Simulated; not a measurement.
Base system: YN in the rock salt structure (space group Fm-3m, No. 225).

```xyz
2
Lattice="0.0000 2.4099 2.4099 2.4099 0.0000 2.4099 2.4099 2.4099 0.0000" Properties=species:S:1:pos:R:3 pbc="T T T"
Y      0.0000     0.0000     0.0000
N      2.4099     2.4099     2.4099
```

Cartesian axes are those of the cell as printed.

Computed with LDA (PAW; 420 eV plane waves; no spin-orbit coupling).

Before the change:

| Property | Result |
|---|---|
| Valley order | X along ⟨100⟩ 0.02 eV |
| Pressure | 0.0 GPa |
| Shortest interatomic distance | 4.554 bohr |

Perturbation: the cell is stretched by 2.00 % along z with no lateral relaxation; the atoms relax in the strained cell.

Q: What does the calculation give for the valley order after the change?

A: The valley order (the lowest conduction-band minima on the path, energy above the VBM, named in the base's zone) becomes X along [100] 0.01 eV; X along [001] 0.07 eV (base: X along ⟨100⟩ 0.02 eV).

Q: How does this affect the pressure?

A: The pressure (mean of the normal stresses, compression positive) goes from zero to -3.3 GPa.

Q: Predict the new energy relative to the base.

A: The energy increases by 6.1 meV/atom.

Whether these cells are dynamically stable was not tested. The final runs are not spin-polarised. The lowest X valley lies above the VBM by less than the smearing width of 0.05 eV, so both cells are nearly gapless at this level.
